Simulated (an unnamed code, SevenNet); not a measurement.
For PbI₂ (R-3m, No. 166), the machine-learned potential SevenNet-l3i5 (trained on PBE and PBE+U data) gives:

```
Item                              Result
------------------------------  --------
equilibrium lattice constant a   4.678 Å
c axis length                   23.663 Å
```

Task: What does PBE-D3(BJ) (unnamed code, PAW) give for the same quantities?

Result: 
- lattice constant a: 4.552 Å (drops by 2.7 %)
- lattice parameter c: 21.177 Å (shrinks by 11 %)

Changes are worked out from the printed values.

Unless a cell is named, each level is at its own relaxed cell (SevenNet-l3i5 49.84, PBE-D3(BJ) 42.22 Å³/atom).

Levels without +SOC leave out spin–orbit coupling, which shifts energies and cells of such heavy elements.

The unnamed code's density-functional and Hartree–Fock values are scalar-relativistic unless marked +SOC, with PAW data made under PBE.
